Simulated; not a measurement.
The parent structure is ZrSe2 in the CdI2 type structure (space group P-3m1, No. 164; a = 3.660 Å, c = 5.841 Å; layered, stacked along the Cartesian z axis; relaxed with 0.1 eV smearing). Axes: x lies along a and z along c of the hexagonal cell.

Method: DFT with PBEsol-D3(BJ), PAW potentials and a 420 eV plane-wave cutoff, no SOC.

Base values:

```
Item                             Result
-----------------------------  --------
Shortest interatomic distance  265.5 pm
```

It is then changed as follows: tensor shear ε_xz = +1.71 % (engineering shear γ = 0.0342), atoms relaxed at fixed cell.

Task: What does the calculation give for the shortest interatomic distance after the change?

Result: The shortest interatomic distance shrinks by 0.46 pm (265.5 pm → 265.1 pm).

Task: Estimate the effect on the energy relative to the base.

Result: The energy goes up by 1.9 meV/atom.

The cells carry an imposed strain or load. No phonon test of stability was made. The final runs are not spin-polarised.
